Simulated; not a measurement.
Response to strain in NbCr2

Base system: NbCr₂ in the cubic Laves (MgCu2 type) structure (space group Fd-3m, No. 227; non-magnetic).

```yaml
crystal:
  lattice:
    - [0.00000, 3.43520, 3.43520]
    - [3.43520, 0.00000, 3.43520]
    - [3.43520, 3.43520, 0.00000]
  atoms:
    - { symbol: Nb, position: [0.25000, 0.25000, 0.25000] }
    - { symbol: Nb, position: [0.00000, 0.00000, 0.00000] }
    - { symbol: Cr, position: [0.62500, 0.62500, 0.12500] }
    - { symbol: Cr, position: [0.62500, 0.12500, 0.62500] }
    - { symbol: Cr, position: [0.62500, 0.62500, 0.62500] }
    - { symbol: Cr, position: [0.12500, 0.62500, 0.62500] }
```

Cartesian axes are those of the cell as printed.

Strains are applied to the cell and any free atomic positions relax.

Method: Kohn–Sham DFT with the PBEsol functional, run with PAW and 420 eV plane waves, no SOC.

Candidates:
(a) isotropic strain −1.51 %
(b) uniaxial strain ε_xx = +2.29 %
(c) uniaxial strain ε_yy = −0.43 %
(d) strain tensor (xx, yy, zz, yz, xz, xy) = (+1.15, +0.12, +1.09, +2.01, −0.33, +1.20) %

Notes on the quantities. energy relative to the base: free energy F.

Order them by energy relative to the base, highest first.

(a) isotropic strain −1.51 % (+22 meV/atom), (d) strain tensor (xx, yy, zz, yz, xz, xy) = (+1.15, +0.12, +1.09, +2.01, −0.33, +1.20) % (+12 meV/atom), (b) uniaxial strain ε_xx = +2.29 % (+7.0 meV/atom), (c) uniaxial strain ε_yy = −0.43 % (+0.3 meV/atom)

Without a gap, meshes like the base's 12×12×12 leave anisotropic stresses uncertain by several tenths of a GPa, and small strain energies with them. No phonon test of stability was made. Seeded moments were not kept for the base. The final runs are not spin-polarised.
